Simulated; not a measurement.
**BaFI (P4/nmm, No. 129)**

Calculation: G0W0@PBEsol+SOC (plane waves, hard PAW, contour deformation, complete-basis limit, spin–orbit shift from PBEsol).

Run with largest k mesh 6×6×4 (not extrapolated in the mesh).

Cell: measured lattice: a = 4.6540 Å, b = 4.6540 Å, c = 7.9620 Å, α = 90.00°, β = 90.00°, γ = 90.00°.

For BaFI (P4/nmm, No. 129), the band gap is 5.63 eV.

Note: spin–orbit coupling enters as the shift of the gap found with a semilocal functional; cell and atoms aren't relaxed at this level.

The computed numbers hold no vibrational or temperature effects.
